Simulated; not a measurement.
Unnamed-code run on Rb2NiF4 (I4mm, 7 atoms in the cell): self-consistent single point.

Method of the run: PBEsol, default PAW files made with PBE (plane waves; the unnamed code).

The change in words: lattice scaled by 0.98; kpoints.mp_grid.grid: 5 5 5 → 7 7 7. Reference geometry:
```xyz
7
Lattice="-2.0480 2.0480 6.8493 2.0480 -2.0480 6.8493 2.0480 2.0480 -6.8493" Properties=species:S:1:pos:R:3 pbc="T T T"
Rb     0.0000     0.0000     8.9058
Rb     0.0000     0.0000     4.8427
Ni     0.0000     0.0000     0.0000
F      2.0480     0.0000     0.0000
F      0.0000     2.0480     0.0000
F      0.0000     0.0000    11.6962
F      0.0000     0.0000     2.0023
```
Moments meant for the start (each program seeds them in its own way; μB, in the order of the atoms Rb Rb Ni F F F F): 0.0 0.0 2.0 0.0 0.0 0.0 0.0.

Reference input (self-consistent single point, DFT, PBEsol, plane waves, default PAW files made with PBE): basis.ecutwfc = 420 eV; kpoints.mp_grid.grid = 5 5 5; hamiltonian.xc = pbesol; hamiltonian.pseudopotentials = {kind: paw} (the program's default PAW files); magnetization.spin_polarized = true; scf.occupations.method = fermi_dirac; scf.occupations.width = 0.01 eV. This run's input differs from it in these lines:

Unnamed-code input:
```diff
@@ -2,5 +2,5 @@
   lattice:
-    - [-2.047981, 2.047981, 6.849256]
-    - [2.047981, -2.047981, 6.849256]
-    - [2.047981, 2.047981, -6.849256]
+    - [-2.007021, 2.007021, 6.712271]
+    - [2.007021, -2.007021, 6.712271]
+    - [2.007021, 2.007021, -6.712271]
   atoms:
@@ -16,3 +16,3 @@
 kpoints:
-  mp_grid: { grid: [5, 5, 5] }
+  mp_grid: { grid: [7, 7, 7] }
 hamiltonian:
```

The program printed (abridged):

```
SCF iter   1: F=—  HF=-15456.661653 eV  |F-HF|=—  |Δ(HF+E_count)|=         —  Δρ=2.20e-1 (↑1.12e-1 ↓2.20e-1)  dr2=7.97e1  dr2_m=6.50e0  M=0.267 μB ∫|m|=0.284 μB  β_m=0.30  ethr=3.10e-3  ⟨swp⟩=8.0  Hψ=14100  notcnv=0
Mixer restart at iter 1: flushing history
all-band conjugate gradients solve this SCF's bands
preconditioner: auto → Kerker (q_TF=auto, 2.500 Å⁻¹)
spin=Collinear: Kerker preconditioning applied to the charge; magnetization (m = ρ↑ − ρ↓) channel mixes plain (no charge-response kernel on spin).
   [... lines left out ...]
SCF iter  15: F=—  HF=-15445.599686 eV  |F-HF|=—  |Δ(HF+E_count)|=   2.57e-7  Δρ=6.75e-6 (↑6.18e-6 ↓6.75e-6)  dr2=1.14e-7  dr2_m=3.03e-10  M=2.000 μB ∫|m|=2.050 μB  β_m=0.84  ethr=3.31e-10  ⟨swp⟩=2.0  Hψ=5112  notcnv=0  defer=237
SCF iter  16: F=-15445.599687 eV  HF=-15445.599686 eV  |F-HF|=1.05e-8  |Δ(HF+E_count)|=   4.79e-9  Δρ=2.21e-6 (↑2.12e-6 ↓2.21e-6)  dr2=1.72e-8  dr2_m=7.88e-11  M=2.000 μB ∫|m|=2.050 μB  ethr=1.56e-10  ⟨swp⟩=13.2  Hψ=15408  notcnv=0
SCF 1 converged in 16 iterations: F = -15445.599687 eV  dr2 = 1.72e-8
Magnetization: 2.0000 μB (33.0000 up, 31.0000 down)
Absolute magnetization: 2.0494 μB (∫|ρ↑−ρ↓|, with the PAW one-centre terms)
Spin contamination: 0.0019 ħ² per cell (⟨S²⟩ above its minimum at these occupations)
Per-site moments (μB) at R_I (Å): [(0.0007724307390412008, 1.1280139222274996), (0.0006026730388295935, 1.1482262482762502), (1.6447130706141848, 0.8094344379577499), (0.08456216439481347, 0.8278961625), (0.08456216439481345, 0.8278961625), [...]
Free energy (F): -15445.599687 eV
Internal energy: -15445.599687 eV  (E = F + TS)
E sigma→0 (E₀):  -15445.599687 eV
Fermi energy:    6.762761 eV
--- Forces (eV/Å), atoms counted from 1 ---
  atom   1  Rb     0.00000000     0.00000000    -0.17212620
  atom   2  Rb    -0.00000000    -0.00000000     0.03974256
   [... lines left out ...]
  atom   7  F      0.00000000    -0.00000000     0.30462072
--- Stress (GPa, compression-positive) ---
        2.646245       0.000000      -0.000000
        0.000000       2.646245       0.000000
       -0.000000       0.000000       2.950074
  P = ⅓ Tr σ = 2.7475 GPa (27.475 kbar)
  The stress holds the Pulay correction. Without it, at fixed plane waves, as pw.x and ABINIT print it: P = 2.2537 GPa
```

The run converged in 16 iterations. Against the reference run the free energy rises by 4.2 meV/atom, the pressure goes from -1.12 to 2.75 GPa, the largest force goes from 0.256 to 0.305 eV/Å, the gap on the mesh goes from 0.623 to 0.611 eV and the size of the net moment stays at 0.29 μB/atom.

The starting cell comes from a database of computed structures (which also holds hypothetical and non-ambient phases and stackings), without a prior relaxation at this level. Its lattice was rescaled by up to half a per cent. One atom was moved a little off its site on purpose. For this run, on top of that: lattice scaled by 0.98. With one magnetic atom in the cell only a parallel order is possible. The unnamed code's pressure includes its estimate of the finite-basis (Pulay) stress. Another mesh or the band path of this cell gives a smaller gap, so this value is not converged in the mesh.

Cost on one core of a shared machine: roughly 70 s.
